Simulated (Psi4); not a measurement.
Psi4 1.11, PBE0/def2-tzvp, scf_type pk: Be(H)(OSiH3) ([BeH][O][SiH3]), 7 atoms. The geometry is a generated start, not checked to be a minimum at this level.

```
Property                                         Result
-----------------------  ------------------------------
task                                             energy
method                                             pbe0
basis                                         def2-tzvp
memory                                             7 GB
e_convergence                                     1e-08
d_convergence                                     1e-07
guess                    auto, which took SAD (default)
diis_max_vecs                              10 (default)
scf_initial_accelerator                 adiis (default)
dft_radial_points                          75 (default)
dft_spherical_points                      302 (default)
basis functions                                     111
grid points                                      152979
```

```xyz
7

Be    -1.3624    -0.8060     1.1111
H     -2.4863    -1.3700     1.2387
O     -0.2454    -0.2743     0.4452
Si     0.8221     0.4643    -0.5081
H      0.7025    -0.1598    -1.8284
H      2.1551     0.2754     0.0644
H      0.4143     1.8703    -0.5229
```
Charge 0, spin multiplicity 1.

The reference run uses exact four-centre integrals (scf_type = pk). Each setting ran once; only counts and results are compared.

Measured:

```
setting                                               energy against the reference
----------------------------------------------------  ----------------------------
scf_type = cd, cholesky_tolerance = 1e-06                         −0.0012 meV/atom
scf_type = cd, cholesky_tolerance = 1e-05                          −0.012 meV/atom
scf_type = cd, cholesky_tolerance = 0.0001 (default)               −0.066 meV/atom
scf_type = cd, cholesky_tolerance = 0.01                              −84 meV/atom
```

Problem. How far does the result lie from the reference with scf_type = cd, cholesky_tolerance = 0.001?

Solution. energy against the reference: −1.6 meV/atom. Total energies are compared; such shifts often cancel in part in energy differences.
